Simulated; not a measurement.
Here is the system:

```
PbSe
1.0
    4.26474     0.00000     0.00000
    0.00000     4.26474     0.00000
    2.13237    -2.13237     3.12907
Pb Se
1 1
Direct
  0.00000   0.00000   0.00000
  0.50000   0.50000   0.00000
```

No spin polarisation.

Level of theory: plane-wave PAW DFT at the PBE level (unnamed code 420 eV), spin-orbit coupling left out. Γ-centred 9×9×9 mesh, Fermi–Dirac width 0.05 eV.

### Question
Predict the in-plane stress, gap character and band gap.

### Answer
The mean in-plane stress (compression positive) is +4.6 GPa and the gap character is direct at N. The band gap is 0.22 eV.

With Pb present, leaving out spin-orbit coupling can change the band edges. The cells carry an imposed strain or load. Whether these cells are dynamically stable was not tested. The cell was made from PbSe in the rock salt structure (space group Fm-3m, No. 225) by this change: biaxial strain −3.00 %, plane normal [001], relaxed out of plane. The zero or small gap of PbSe under biaxial strain −3.00 %, plane normal [001], relaxed out of plane can change with the level of theory.
